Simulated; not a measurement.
System: TlF (Pbcm, No. 57). Method: B3LYP (VWN-RPA form) (PAW).

Settings: plane-wave cutoff 460 eV, 6×4×4 k mesh (along the axes of the cell as run), Fermi–Dirac smearing 0.01 eV, scalar-relativistic PAW data made under PBE.

Cell (measured lattice):

```cif
data_F4Tl4
_chemical_formula_sum 'Tl4 F4'
_space_group_name_H-M_alt 'P 1'
_space_group_IT_number 1
_cell_length_a 5.18300
_cell_length_b 5.48860
_cell_length_c 6.09556
_cell_angle_alpha 90.000
_cell_angle_beta 90.000
_cell_angle_gamma 90.000
loop_
_space_group_symop_operation_xyz
  'x, y, z'
loop_
_atom_site_label
_atom_site_type_symbol
_atom_site_fract_x
_atom_site_fract_y
_atom_site_fract_z
_atom_site_occupancy
Tl1 Tl 0.25000 0.50960 0.25500 1
Tl2 Tl 0.75000 0.99040 0.25500 1
Tl3 Tl 0.25000 0.00960 0.74500 1
Tl4 Tl 0.75000 0.49040 0.74500 1
F1 F 0.25000 0.56280 0.85930 1
F2 F 0.75000 0.93720 0.85930 1
F3 F 0.25000 0.06280 0.14070 1
F4 F 0.75000 0.43720 0.14070 1
```

Q: What does this level give for the band gap, smallest direct gap on the k points sampled and direct gap at Γ?

A: 
- band gap: 4.35 eV
- smallest direct gap on the k points sampled: 4.48 eV
- direct gap at Γ: 5.85 eV

Note: cell and atoms aren't relaxed at this level (largest force component 0.09 eV/Å, pressure 3.0 GPa).

Spin–orbit coupling is not included; with these elements it can move the gap by several tenths of an eV or more.
